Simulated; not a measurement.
# RbCl with two functionals, pressure 7 GPa

Take RbCl in the rock salt structure (space group Fm-3m, No. 225; a = 6.698 Å) as the base.

(Cell as relaxed with PBE.)

Levels (PAW): PBE (420 eV, no SOC); r2SCAN (500 eV, scalar-relativistic without spin-orbit coupling).

Each level relaxes its own structure.

```
base                      PBE    r2SCAN
-------------------  --------  --------
volume per atom      37.56 Å³  36.16 Å³
lattice parameter a   6.698 Å   6.614 Å
band gap              4.84 eV   5.55 eV
```

Now apply this change: cell and atoms relaxed at a pressure of 7 GPa.

| quantity | PBE | r2SCAN |
|---|---|---|
| electron mass | 0.39 mₑ (at Γ) | 1.2 mₑ along k, 0.44 mₑ across (at X) |
| valley order (the lowest conduction-band minima on the path, energy above the VBM, named in the base's zone) | Γ 5.74 eV; X along ⟨100⟩ 5.95 eV | X along ⟨100⟩ 6.36 eV; Γ 6.41 eV |
| shift of the gap caused by the change | +0.90 eV | +0.81 eV |

They order the valleys differently; PBE's shift of the gap caused by the change lies 0.09 eV above r2SCAN's. Neither level is exact; r2SCAN is the comparison here, not a measurement.

Load acts through the strain it causes; cell and atoms are relaxed under it. Effective masses come from finite differences of ±0.01 Å⁻¹. Along k means along the line from Γ to the band edge. Whether these cells are dynamically stable was not tested. Real RbCl takes the CsCl structure well below 7 GPa, so the compressed rock salt cell is hypothetical; the CsCl phase was not computed.
